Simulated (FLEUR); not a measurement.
Worked example: self-consistent single point of Os (P1, 4 atoms in the cell) in FLEUR.

Level of theory: PBE, all-electron FLAPW (FLEUR), scalar-relativistic valence.

The change in words: atoms moved at random. Reference geometry:
```
Os
1.0
    2.74343     0.00000     0.00000
   -1.37171     2.37588     0.00000
    0.00000     0.00000     8.82699
Os
4
Cartesian
  0.00000   0.00000   0.00000
  0.00000   0.00000   4.41350
  0.00000   1.58392   2.20675
  1.37171   0.79196   6.62024
```

Reference input (self-consistent single point, DFT, PBE, all-electron FLAPW (FLEUR), scalar-relativistic valence): Kmax = 4.2 1/bohr; GmaxXC = 16.8 1/bohr; xcFunctional = pbe; jspins = 1; l_soc = F; mode = gauss; fermiSmearingEnergy = 0.00367493 Htr; mesh (inpgen div1-3) = 9 9 3; inpgen gamma flag = false; Gmax = 16.8 1/bohr; numbands = 0; maxIterBroyd = 15. This run's input differs from it in these lines:

```diff
@@ -10,6 +10,6 @@
 4
-76 0.0000000000 0.0000000000 -0.0000000000
-76 0.0000000000 0.0000000000 0.5000000000
-76 0.3333333333 0.6666666667 0.2500000000
-76 0.6666666667 0.3333333333 0.7500000000
+76 -0.0137400000 -0.0157140000 -0.0053620000
+76 0.0354860000 0.0190430000 0.4966380000
+76 0.3152430000 0.6690160000 0.2529630000
+76 0.6630100000 0.3276550000 0.7557600000
 
@@ -67,4 +67,3 @@
       <atomGroup species="Osmium (Os)">
-         <relPos label="                   1">.0000000000 .0000000000 .0000000000</relPos>
-         <relPos label="                   2">.0000000000 .0000000000 1.000/2.000</relPos>
+         <relPos label="                   1">-.0137400000 -.0157140000 -.0053620000</relPos>
          <force calculate="T" relaxXYZ="TTT"/>
@@ -72,4 +71,11 @@
       <atomGroup species="Osmium (Os)">
-         <relPos label="                   3">1.000/3.000 -1.000/3.000 1.000/4.000</relPos>
-         <relPos label="                   4">-1.000/3.000 1.000/3.000 -1.000/4.000</relPos>
+         <relPos label="                   2">.0354860000 .0190430000 .4966380000</relPos>
+         <force calculate="T" relaxXYZ="TTT"/>
+      </atomGroup>
+      <atomGroup species="Osmium (Os)">
+         <relPos label="                   3">.3152430000 -.3309840000 .2529630000</relPos>
+         <force calculate="T" relaxXYZ="TTT"/>
+      </atomGroup>
+      <atomGroup species="Osmium (Os)">
+         <relPos label="                   4">-.3369900000 .3276550000 -.2442400000</relPos>
          <force calculate="T" relaxXYZ="TTT"/>
```

Output (repeated stretches shortened):

```
 Iteration:     1   Distance:      14.85137263 me/bohr^3
 Iteration:     2   Distance:      13.46468502 me/bohr^3
 Iteration:     3   Distance:       8.82356923 me/bohr^3
 Iteration:     4   Distance:       5.70414533 me/bohr^3
 Iteration:     5   Distance:       2.52745773 me/bohr^3
   [... 14 lines left out ...]
 Iteration:    20   Distance:       0.00009797 me/bohr^3
 Iteration:    21   Distance:       0.00006342 me/bohr^3
 Iteration:    22   Distance:       0.00001343 me/bohr^3
 Iteration:    23   Distance:       0.00000614 me/bohr^3
 Reset of history
 Run finished successfully
 Stop message:
   Structural relaxation: new displacements generated

[file out, last iteration]
             iter=     24
[...]
          total density-effective poten   -1.2079549967E+05
          total charge density-energy d   -1.3647517103E+03
 Updated energy parameters for spin:           1
[...]
 fermi energy and band-weighting factors:
    1.123847    1.165502    1.206109

[...]
FERMIE:
          first approx. to ef    (T=0)  :   0.686969 htr   (energy of the highest occ. eigenvalue)
          number of occ. states  (T=0)  :       3418
          first approx. to seigv (T=0)  :  -6.674358 htr
          sum of weights of occ. states :  28.004115
          sum of semicore charge        :   0.000000 e
          fermi energy=   0.68684 har   work function= -18.68995 ev
   [... lines left out ...]
     k-point=   65
     k-point=   66
     k-point=   67
     k-point=   68
     k-point=   69
     k-point=   70
     k-point=   71
     k-point=   72
     k-point=   73
     k-point=   74
     k-point=   75
     k-point=   76
     k-point=   77
     k-point=   78
     k-point=   79
     k-point=   80
     k-point=   81
     k-point=   82
     k-point=   83
     k-point=   84
     k-point=   85
     k-point=   86
     k-point=   87
```

The run converged in 23 iterations. FLEUR gives forces in its relaxation mode, with a further iteration, so its stop message speaks of a relaxation. Against the reference run the total energy goes up by 32.0 meV/atom and the largest force goes from 0.000 to 1.305 eV/Å.

The starting cell was generated: these elements placed on a structure prototype, without a prior relaxation; it need not be a known phase or ordering of this composition. Its lattice was rescaled by a random factor within 2.5 % of one. For this run, on top of that: atoms moved at random. Spin polarisation is off. Values depend on the basis (sphere radii, cutoffs, local orbitals), which need not be converged. Forces in this geometry exceed 1 eV/Å.

Cost on one core of a shared machine: roughly 20 min.
